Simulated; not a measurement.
System: antifluorite Li₂S. Method: G0W0@PBEsol (plane waves, hard PAW, contour deformation, complete-basis limit).

Run with largest k mesh 10×10×10 (not extrapolated in the mesh).

The cell has the measured lattice: a = 5.710 Å, b = 5.710 Å, c = 5.710 Å, α = 90.00°, β = 90.00°, γ = 90.00°.

Estimate the band gap that the calculation returns.


* **band gap**: 5.13 eV (indirect)

Note: cell and atoms aren't relaxed at this level; the gap holds a correction of +0.26 eV to the complete basis.
